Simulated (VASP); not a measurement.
**W: stress against strain**

W (bcc, Im-3m, 15.735 Å³/atom at rest, cube axes along x, y and z) under an equal strain ε along x and y, with z held. PBEsol in VASP (plane waves, PAW), 480 eV, 20×20×20 Γ-centred mesh, Methfessel-Paxton smearing 0.10 eV; the cell holds one atom, so there are no internal positions to relax. Stress is positive for a compressed cell.

Here s stands for strain and y for stress xx.

```
strain (%)  stress xx (GPa)
----------  ---------------
-3.00                     ?
-1.50                 12.23
-1.00                  7.88
-0.50                  3.72
0.00                  -0.27
0.50                  -4.09
1.00                  -7.72
1.50                 -11.14
```

The 7 complete rows are fitted with a straight line, y against s. Means: s 0, y 0.087. About the means, the sum of products is -54.560 and the sum of squares of s is 7.0000; the slope is their ratio. Least squares gives y = 0.087 - 7.7943·s. Residuals (row less fit): 0.452, -0.001, -0.264, -0.357, -0.280, -0.013, 0.464; standard error 0.373 (degrees of freedom: 5). The slope gives the elastic constants C11 + C12 = 779 ± 14 GPa.

Q: Estimate the missing y (s = -3.00); what did the run itself give?

A: y = 0.087 - 7.7943 × (-3.0) = 23.470 GPa. The calculation gives 26.31 GPa, 2.840 GPa above the prediction (7.6 % of the range of y with this row included). The row lies outside the fitted rows, so this is an extrapolation. From the scatter of the fitted rows alone, a prediction at this place has a standard error of 0.581 GPa, so the miss is 4.9 times that.

One order more, fitted to all 13 runs of the series, follows each within 0.07, so the miss is the next term of a smooth law. In a metal these values are sensitive to mesh and smearing; energies are taken to zero smearing, stresses follow the free energy. Rows are the converged runs of the series near zero and its far end; series whose fitted rows scatter by over a few per cent of the range, as at a crossing or softening among them, aren't shown in this form. Most that stay on the fit to the last digits aren't either.
